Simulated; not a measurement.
**NaF: response to strain**

Start from NaF in the rock salt structure (space group Fm-3m, No. 225).

```
CELL_PARAMETERS angstrom
      0.00000     2.31454     2.31454
      2.31454     0.00000     2.31454
      2.31454     2.31454     0.00000
ATOMIC_POSITIONS crystal
  Na 0.00000 0.00000 0.00000
  F  0.50000 0.50000 0.50000
```

Cartesian axes are those of the cell as printed.

Strains are applied to the cell and any free atomic positions relax.

The values are results of PBEsol, no SOC, not measurements.

Notes on the quantities. energy relative to the base: free energy F.

```tsv
case	band gap	volume per atom	energy relative to the base
base	6.20 eV	12.40 Å³	0 meV/atom
tensor shear ε_xy = +1.71 %	6.15 eV	12.40 Å³	?
tensor shear ε_xy = +1.14 %	6.16 eV	12.40 Å³	+0.6 meV/atom
tensor shear ε_xy = +0.57 %	?	12.40 Å³	+0.1 meV/atom
tensor shear ε_xy = +2.00 %	6.14 eV	12.39 Å³	?
tensor shear ε_xy = +0.29 %	6.19 eV	12.40 Å³	0.0 meV/atom
tensor shear ε_xy = +0.86 %	6.17 eV	12.40 Å³	?
```

**Question.** Complete the table.

**Answer.** 
- tensor shear ε_xy = +1.71 %, energy relative to the base: +1.2 meV/atom
- tensor shear ε_xy = +0.57 %, band gap: 6.18 eV
- tensor shear ε_xy = +2.00 %, energy relative to the base: +1.7 meV/atom
- tensor shear ε_xy = +0.86 %, energy relative to the base: +0.3 meV/atom

No phonon test of stability was made.
